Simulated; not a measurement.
Start from ZrSe₂ in the CdI2 type structure (space group P-3m1, No. 164; a = 3.6598 Å, c = 5.8412 Å; layered, stacked along the Cartesian z axis; relaxed with 0.1 eV smearing). Axes: x lies along a and z along c of the hexagonal cell.

Computed with DFT with PBEsol-D3(BJ), PAW potentials and a 420 eV plane-wave cutoff, no spin-orbit coupling.

The change: uniaxial strain ε_zz = −1.00 %, all other strain components held at zero; the atoms relax in the strained cell.

Question: Predict the stress tensor and what it implies for the stiffness.

Answer: Stress of the strained cell less that of the base (GPa, compression positive):
```
    0.2     0.0     0.0
    0.0     0.2     0.0
    0.0     0.0     0.9
```

Then −Δσ_ii/ε with ε = -0.0100 gives relaxed-ion elastic constants: C33 ≈ 91 GPa.

At this level the unstrained crystal is a semimetal, its bands overlapping by about 0.4 eV, and its layers sit closer together than measured. Real ZrSe₂ is a semiconductor, so this C33 belongs to the overbound cell and is likely too high for the real crystal. No phonon test of stability was made. The final runs are not spin-polarised.
